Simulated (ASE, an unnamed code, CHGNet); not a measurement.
# How well does each level of theory give the enthalpy of formation of L1₀ (CuAu-type) CuAu?

Reference value: -0.093 eV/atom (measured, 320 K, no zero-point or thermal correction; as tabulated in Nepal et al. (2019), arXiv:1905.09348).

What do EMT, CHGNet 0.3.0, PBE, r²SCAN, PBE0-D3(BJ) give, and how far is each from the reference?


```
level (code)          value (eV/atom)  difference (eV/atom)
--------------------  ---------------  --------------------
EMT (ASE)                      -0.008                +0.085
CHGNet 0.3.0                   -0.052                +0.041
PBE (unnamed code)                   -0.052                +0.041
r²SCAN (unnamed code)                -0.054                +0.039
PBE0-D3(BJ) (unnamed code)           -0.078                +0.015
```


The measured value isn't corrected to a static lattice, so vibrations enter the comparison.  Density-functional levels without +SOC have no spin–orbit coupling, which shifts binding energies of heavy elements. PBE0-D3(BJ) was run without spin polarisation, which suits CuAu, copper and gold, as none of them is magnetic. Each level is taken at its own relaxed cell. The unnamed code's density-functional and Hartree–Fock values are scalar-relativistic unless marked +SOC, with PAW data made under PBE.

Empirical potentials (EMT) are fitted to chosen data: where that held the value shown, agreement is built in, and what lay outside the fit can be far off. Machine-learned potentials (CHGNet 0.3.0) are trained on DFT data: a solid inside that data is no test of them.

Differences are worked out from the printed values.

The unnamed code is a program for electronic structure.
